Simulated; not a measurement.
We look at the energy of one form of BN over another. The value is E(A) − E(B), in meV per atom.

A: BN (P6₃mc), 12 atoms in the cell; this is a structure built by hand that this text hasn't matched to a measured one, k-point mesh 18×18×2 on the run's own vectors.
```
CELL_PARAMETERS angstrom
      2.50566     0.00000     0.00000
     -1.25283     2.16996     0.00000
      0.00000     0.00000    19.81528
ATOMIC_POSITIONS crystal
  B  0.00000 0.00000 0.08352
  N  0.33333 0.66667 0.08363
  B  0.33333 0.66667 0.25000
  N  0.66667 0.33333 0.25011
  B  0.66667 0.33333 0.41633
  N  0.00000 0.00000 0.41641
  B  0.00000 0.00000 0.58352
  N  0.66667 0.33333 0.58363
  B  0.66667 0.33333 0.75000
  N  0.33333 0.66667 0.75011
  B  0.33333 0.66667 0.91633
  N  0.00000 0.00000 0.91641
```

B: BN (R3m), 2 atoms in the cell; this is a structure built by hand that this text hasn't matched to a measured one, k-point mesh 16×16×16 on the run's own vectors.
```xyz
2
Lattice="-1.2528 2.1699 0.0000 -2.5055 0.0000 0.0000 -1.2528 0.7233 3.2943" Properties=species:S:1:pos:R:3 pbc="T T T"
B     -3.7583     2.1699     1.6457
N     -1.2528     0.7233     1.6486
```

All numbers come from an electronic-structure code, plane waves with PAW, its PAW set soft_1, cutoff 420 eV, 500 eV for r2SCAN. The structures are at rest with PBE+D3(BJ); other levels are single points on them. HSE06 runs on coarser k-point meshes, mended by the PBE difference between the two meshes. Neutral cells; Fermi-Dirac smearing of at most 0.05 eV in the solids, energies taken to zero width. The lattices are those relaxed with PBE+D3(BJ), so at other levels the solids can be strained, which adds to the spread. A dispersion term (D3(BJ), or D4 for r2SCAN) was computed beside these levels and is taken off wherever the name lacks it. Space groups of crystals are read within 0.01 Å. No zero-point or thermal terms. No structure search was made; lower ones may exist.

Question: Estimate the value that PBE returns for this input.

Answer: 0 meV/atom for A less B, too close to call.

Question: How does the value move with the functional?

Answer: 
```csv
Method,value (meV/atom),less PBE
PBE+D3(BJ),0,0
r2SCAN+D4,0,0
HSE06,0,0
```

The levels shown span only 0 meV/atom, too little to tell them apart.
